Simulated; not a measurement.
Starting geometry of a relaxation of a model of amorphous Si31O62 on 4H silicon carbide (0001), as a relaxation without the moments of this run left it. It is a model cell: composition and starting density were chosen by hand.

```yaml
crystal:
  lattice:
    - [9.28230, 0.00000, 0.00000]
    - [0.00000, 10.71820, 0.00000]
    - [0.00000, 0.00000, 24.76623]
  atoms:
    - { symbol: C, position: [0.00272, 0.17101, 0.02073] }
    - { symbol: C, position: [0.16863, 0.41661, 0.00681] }
    - { symbol: C, position: [0.99864, 0.67136, 0.01720] }
    - { symbol: C, position: [0.16216, 0.92966, 0.01241] }
    - { symbol: C, position: [0.34010, 0.17068, 0.02191] }
    - { symbol: C, position: [0.50384, 0.42201, 0.01373] }
    - { symbol: C, position: [0.33239, 0.67104, 0.02025] }
    - { symbol: C, position: [0.50098, 0.91682, 0.01533] }
    - { symbol: C, position: [0.68009, 0.16421, 0.00517] }
    - { symbol: C, position: [0.83153, 0.42703, 0.00536] }
    - { symbol: C, position: [0.66379, 0.68312, 0.00982] }
    - { symbol: C, position: [0.82925, 0.91441, 0.01500] }
    - { symbol: C, position: [0.99572, 0.00208, 0.11595] }
    - { symbol: C, position: [0.16642, 0.25382, 0.11459] }
    - { symbol: C, position: [0.99972, 0.50171, 0.11147] }
    - { symbol: C, position: [0.16565, 0.75635, 0.11345] }
    - { symbol: C, position: [0.33239, 0.00125, 0.11486] }
    - { symbol: C, position: [0.50142, 0.25219, 0.11141] }
    - { symbol: C, position: [0.33215, 0.50264, 0.11223] }
    - { symbol: C, position: [0.49979, 0.75381, 0.11766] }
    - { symbol: C, position: [0.66466, 0.00386, 0.11508] }
    - { symbol: C, position: [0.83053, 0.25603, 0.11247] }
    - { symbol: C, position: [0.66728, 0.50677, 0.11088] }
    - { symbol: C, position: [0.83108, 0.75323, 0.11645] }
    - { symbol: C, position: [0.16552, 0.08676, 0.21594] }
    - { symbol: C, position: [0.99766, 0.33570, 0.21543] }
    - { symbol: C, position: [0.16565, 0.58578, 0.21492] }
    - { symbol: C, position: [0.99846, 0.83442, 0.21692] }
    - { symbol: C, position: [0.49706, 0.08594, 0.21675] }
    - { symbol: C, position: [0.33160, 0.33545, 0.21512] }
    - { symbol: C, position: [0.49879, 0.58599, 0.21544] }
    - { symbol: C, position: [0.33210, 0.83579, 0.21812] }
    - { symbol: C, position: [0.82941, 0.08631, 0.21596] }
    - { symbol: C, position: [0.66438, 0.33664, 0.21472] }
    - { symbol: C, position: [0.83254, 0.58649, 0.21571] }
    - { symbol: C, position: [0.66569, 0.83541, 0.21914] }
    - { symbol: C, position: [0.99776, 0.00137, 0.31339] }
    - { symbol: C, position: [0.16230, 0.25436, 0.31941] }
    - { symbol: C, position: [0.99689, 0.50164, 0.31590] }
    - { symbol: C, position: [0.16527, 0.75067, 0.31891] }
    - { symbol: C, position: [0.32800, 0.00252, 0.32026] }
    - { symbol: C, position: [0.49509, 0.25291, 0.31914] }
    - { symbol: C, position: [0.33513, 0.50074, 0.31622] }
    - { symbol: C, position: [0.49868, 0.75052, 0.32201] }
    - { symbol: C, position: [0.66077, 0.99981, 0.32115] }
    - { symbol: C, position: [0.83149, 0.25058, 0.31900] }
    - { symbol: C, position: [0.66596, 0.50283, 0.31503] }
    - { symbol: C, position: [0.83282, 0.75301, 0.32359] }
    - { symbol: Si, position: [0.99522, 0.00547, 0.03936] }
    - { symbol: Si, position: [0.17016, 0.25281, 0.03707] }
    - { symbol: Si, position: [0.00127, 0.50583, 0.03220] }
    - { symbol: Si, position: [0.16358, 0.75568, 0.03291] }
    - { symbol: Si, position: [0.33432, 0.00402, 0.03742] }
    - { symbol: Si, position: [0.50989, 0.25556, 0.02841] }
    - { symbol: Si, position: [0.33594, 0.50180, 0.03191] }
    - { symbol: Si, position: [0.49598, 0.75233, 0.04205] }
    - { symbol: Si, position: [0.66715, 0.00519, 0.03872] }
    - { symbol: Si, position: [0.83694, 0.25750, 0.03475] }
    - { symbol: Si, position: [0.66460, 0.51097, 0.03079] }
    - { symbol: Si, position: [0.83581, 0.75012, 0.04041] }
    - { symbol: Si, position: [0.16551, 0.08657, 0.13897] }
    - { symbol: Si, position: [0.99854, 0.33709, 0.13789] }
    - { symbol: Si, position: [0.16575, 0.58712, 0.13686] }
    - { symbol: Si, position: [0.99836, 0.83508, 0.14014] }
    - { symbol: Si, position: [0.49771, 0.08730, 0.13887] }
    - { symbol: Si, position: [0.33455, 0.33631, 0.13708] }
    - { symbol: Si, position: [0.49926, 0.58566, 0.13828] }
    - { symbol: Si, position: [0.33148, 0.83588, 0.14080] }
    - { symbol: Si, position: [0.83024, 0.08895, 0.13898] }
    - { symbol: Si, position: [0.66509, 0.33997, 0.13645] }
    - { symbol: Si, position: [0.83347, 0.58608, 0.13839] }
    - { symbol: Si, position: [0.66616, 0.83660, 0.14139] }
    - { symbol: Si, position: [0.99842, 0.00264, 0.23938] }
    - { symbol: Si, position: [0.16368, 0.25323, 0.24156] }
    - { symbol: Si, position: [0.99877, 0.50270, 0.24002] }
    - { symbol: Si, position: [0.16497, 0.75145, 0.24201] }
    - { symbol: Si, position: [0.32989, 0.00252, 0.24266] }
    - { symbol: Si, position: [0.49730, 0.25346, 0.23948] }
    - { symbol: Si, position: [0.33272, 0.50195, 0.23997] }
    - { symbol: Si, position: [0.49800, 0.75104, 0.24327] }
    - { symbol: Si, position: [0.66327, 0.00213, 0.24138] }
    - { symbol: Si, position: [0.83154, 0.25245, 0.23948] }
    - { symbol: Si, position: [0.66541, 0.50352, 0.23944] }
    - { symbol: Si, position: [0.83359, 0.75172, 0.24376] }
    - { symbol: Si, position: [0.99891, 0.16258, 0.34545] }
    - { symbol: Si, position: [0.16538, 0.42353, 0.34405] }
    - { symbol: Si, position: [0.00064, 0.66520, 0.34486] }
    - { symbol: Si, position: [0.15755, 0.91782, 0.34303] }
    - { symbol: Si, position: [0.32599, 0.17000, 0.34411] }
    - { symbol: Si, position: [0.50188, 0.42110, 0.34216] }
    - { symbol: Si, position: [0.33087, 0.66514, 0.34358] }
    - { symbol: Si, position: [0.49082, 0.91693, 0.34635] }
    - { symbol: Si, position: [0.66260, 0.16837, 0.33048] }
    - { symbol: Si, position: [0.83122, 0.41969, 0.33999] }
    - { symbol: Si, position: [0.66638, 0.66556, 0.34542] }
    - { symbol: Si, position: [0.83672, 0.92408, 0.34426] }
    - { symbol: Si, position: [0.16589, 0.35387, 0.64425] }
    - { symbol: Si, position: [0.76264, 0.08209, 0.51669] }
    - { symbol: Si, position: [0.56324, 0.61897, 0.65229] }
    - { symbol: Si, position: [0.63315, 0.34534, 0.63974] }
    - { symbol: Si, position: [0.92278, 0.75980, 0.76626] }
    - { symbol: Si, position: [0.22683, 0.13689, 0.46355] }
    - { symbol: Si, position: [0.15328, 0.37141, 0.93431] }
    - { symbol: Si, position: [0.59917, 0.06532, 0.62180] }
    - { symbol: Si, position: [0.47615, 0.95035, 0.47574] }
    - { symbol: Si, position: [0.25659, 0.50852, 0.74631] }
    - { symbol: Si, position: [0.11601, 0.88981, 0.62427] }
    - { symbol: Si, position: [0.59831, 0.10809, 0.82824] }
    - { symbol: Si, position: [0.74488, 0.34454, 0.76552] }
    - { symbol: Si, position: [0.17010, 0.55136, 0.42435] }
    - { symbol: Si, position: [0.78752, 0.36686, 0.53018] }
    - { symbol: Si, position: [0.50437, 0.67400, 0.74220] }
    - { symbol: Si, position: [0.08689, 0.08294, 0.92286] }
    - { symbol: Si, position: [0.41245, 0.83604, 0.57972] }
    - { symbol: Si, position: [0.00675, 0.03730, 0.43418] }
    - { symbol: Si, position: [0.12959, 0.95970, 0.73804] }
    - { symbol: Si, position: [0.24016, 0.38657, 0.82392] }
    - { symbol: Si, position: [0.13350, 0.38895, 0.52320] }
    - { symbol: Si, position: [0.65713, 0.79322, 0.94970] }
    - { symbol: Si, position: [0.70857, 0.64392, 0.84806] }
    - { symbol: Si, position: [0.25755, 0.10672, 0.82276] }
    - { symbol: Si, position: [0.67383, 0.49229, 0.43335] }
    - { symbol: Si, position: [0.08509, 0.14667, 0.65887] }
    - { symbol: Si, position: [0.64405, 0.92696, 0.73274] }
    - { symbol: Si, position: [0.82929, 0.42467, 0.92835] }
    - { symbol: Si, position: [0.86700, 0.73406, 0.66732] }
    - { symbol: Si, position: [0.74961, 0.15582, 0.93233] }
    - { symbol: O, position: [0.26552, 0.01813, 0.76863] }
    - { symbol: O, position: [0.85636, 0.69868, 0.81858] }
    - { symbol: O, position: [0.31062, 0.64195, 0.40991] }
    - { symbol: O, position: [0.85533, 0.96002, 0.40824] }
    - { symbol: O, position: [0.52960, 0.47201, 0.63845] }
    - { symbol: O, position: [0.03689, 0.86820, 0.77833] }
    - { symbol: O, position: [0.73854, 0.05003, 0.58191] }
    - { symbol: O, position: [0.91347, 0.10445, 0.91865] }
    - { symbol: O, position: [0.42613, 0.12156, 0.83691] }
    - { symbol: O, position: [0.03240, 0.07730, 0.71489] }
    - { symbol: O, position: [0.17203, 0.21803, 0.92937] }
    - { symbol: O, position: [0.32255, 0.18334, 0.41011] }
    - { symbol: O, position: [0.47359, 0.71427, 0.61303] }
    - { symbol: O, position: [0.13079, 0.48965, 0.79289] }
    - { symbol: O, position: [0.00339, 0.28198, 0.64831] }
    - { symbol: O, position: [0.14729, 0.03721, 0.86295] }
    - { symbol: O, position: [0.96238, 0.80860, 0.62376] }
    - { symbol: O, position: [0.34483, 0.04304, 0.49370] }
    - { symbol: O, position: [0.12875, 0.92849, 0.40914] }
    - { symbol: O, position: [0.66986, 0.63829, 0.41233] }
    - { symbol: O, position: [0.46235, 0.82917, 0.51693] }
    - { symbol: O, position: [0.75460, 0.37611, 0.59462] }
    - { symbol: O, position: [0.51427, 0.82707, 0.73453] }
    - { symbol: O, position: [0.14768, 0.95841, 0.95501] }
    - { symbol: O, position: [0.69376, 0.47482, 0.49841] }
    - { symbol: O, position: [0.92346, 0.04444, 0.49642] }
    - { symbol: O, position: [0.18180, 0.50969, 0.48748] }
    - { symbol: O, position: [0.26964, 0.41937, 0.88708] }
    - { symbol: O, position: [0.81599, 0.42140, 0.40690] }
    - { symbol: O, position: [0.96321, 0.66660, 0.71516] }
    - { symbol: O, position: [0.99804, 0.41586, 0.90876] }
    - { symbol: O, position: [0.64994, 0.02154, 0.68286] }
    - { symbol: O, position: [0.47632, 0.90929, 0.41266] }
    - { symbol: O, position: [0.32990, 0.64682, 0.74494] }
    - { symbol: O, position: [0.80282, 0.88572, 0.95680] }
    - { symbol: O, position: [0.24603, 0.21792, 0.65913] }
    - { symbol: O, position: [0.52707, 0.42369, 0.40933] }
    - { symbol: O, position: [0.18952, 0.41416, 0.58524] }
    - { symbol: O, position: [0.18057, 0.87822, 0.68583] }
    - { symbol: O, position: [0.65374, 0.07925, 0.88838] }
    - { symbol: O, position: [0.46931, 0.96858, 0.60629] }
    - { symbol: O, position: [0.75298, 0.53039, 0.88772] }
    - { symbol: O, position: [0.65777, 0.22880, 0.79535] }
    - { symbol: O, position: [0.18768, 0.24472, 0.81192] }
    - { symbol: O, position: [0.37198, 0.41545, 0.77902] }
    - { symbol: O, position: [0.20386, 0.46448, 0.68682] }
    - { symbol: O, position: [0.02578, 0.63939, 0.41109] }
    - { symbol: O, position: [0.07851, 0.03688, 0.61259] }
    - { symbol: O, position: [0.63134, 0.01553, 0.48518] }
    - { symbol: O, position: [0.51262, 0.88490, 0.95745] }
    - { symbol: O, position: [0.23488, 0.83288, 0.58376] }
    - { symbol: O, position: [0.79621, 0.83209, 0.72153] }
    - { symbol: O, position: [0.20789, 0.26149, 0.50251] }
    - { symbol: O, position: [0.74268, 0.29988, 0.91001] }
    - { symbol: O, position: [0.73761, 0.23174, 0.50745] }
    - { symbol: O, position: [0.65697, 0.98915, 0.79110] }
    - { symbol: O, position: [0.95907, 0.38456, 0.52234] }
    - { symbol: O, position: [0.59496, 0.62664, 0.79630] }
    - { symbol: O, position: [0.73807, 0.65591, 0.64159] }
    - { symbol: O, position: [0.64425, 0.75272, 0.88624] }
    - { symbol: O, position: [0.69649, 0.33394, 0.70071] }
    - { symbol: O, position: [0.55223, 0.21278, 0.62459] }
```

Method: PBE, scalar-relativistic without spin-orbit coupling (plane waves to 420 eV, PAW). Sampling: a 2×1×1 Γ-centred mesh; Fermi-Dirac width 0.01 eV; collinear spin, started from moments on atoms (at the end a net moment of 4.0 μB). The cell may change along c alone.

Bonds are counted up to C-C 1.78 Å, C-Si 2.19 Å, C-O 1.70 Å, Si-Si 2.60 Å, Si-O 1.96 Å, O-O 1.58 Å. Two cations that share two anions don't count as bonded, nor two that share one unless they lie closer than C-C 1.63 Å, C-Si 2.00 Å, Si-Si 2.38 Å.

**Question.** What does the relaxation do?

**Answer.** The energy falls by 1 meV/atom in 11 steps, and the largest force component goes from 0.48 to 0.029 eV/Å. Self-consistency was reached. The volume changes by -0.0 %, to 2463.0 Å³. Stress components of up to 0.6 GPa stay. Mean coordination at one set of cut-offs (crystal and film together): C 3.90 to 3.90, Si 3.97 to 3.97, O 2.02 to 2.02.

**Question.** Which 6 atoms move most, and how (Å, apart from the cell's own change and a common shift)?

**Answer.** 
```json
[
 {"atom": "C3", "dx": "-0.01", "dy": "0.00", "dz": "-0.11"},
 {"atom": "O135", "dx": "0.01", "dy": "0.02", "dz": "0.09"},
 {"atom": "Si54", "dx": "-0.01", "dy": "-0.04", "dz": "0.06"},
 {"atom": "C6", "dx": "-0.01", "dy": "-0.01", "dz": "0.06"},
 {"atom": "C1", "dx": "-0.01", "dy": "0.01", "dz": "0.06"},
 {"atom": "O138", "dx": "-0.04", "dy": "-0.01", "dz": "0.03"}
]
```
